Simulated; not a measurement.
Li3N with two functionals, biaxial strain −4.04 %, plane normal [001], relaxed out of plane

The reference is Li₃N (space group P6/mmm, No. 191; a = 3.634 Å, c = 3.865 Å). Axes: x lies along a and z along c of the hexagonal cell.

(Cell as relaxed with PBE.)

Levels (PAW): PBE (420 eV, scalar-relativistic without spin-orbit coupling); r2SCAN (500 eV, no spin-orbit coupling).

Each level relaxes its own structure.

```tsv
base	PBE	r2SCAN
volume per atom	11.05 Å³	10.88 Å³
lattice parameter a	3.634 Å	3.610 Å
band gap	1.06 eV	1.48 eV
```

Perturbation: biaxial strain −4.04 %, plane normal [001], relaxed out of plane (Cartesian); in-plane vectors clamped, the third vector and the atoms free.

| quantity | PBE | r2SCAN |
|---|---|---|
| out-of-plane strain | +0.42 % | +0.36 % |
| band gap | 1.07 eV | 1.48 eV |
| pressure (mean of the normal stresses, compression positive) | 50.9 kbar | 54.4 kbar |

PBE's out-of-plane strain lies 0.054 % above r2SCAN's; PBE's band gap lies 0.41 eV below r2SCAN's; PBE's pressure lies 3.5 kbar below r2SCAN's. Neither level is exact; r2SCAN is the comparison here, not a measurement.

No phonon test of stability was made.
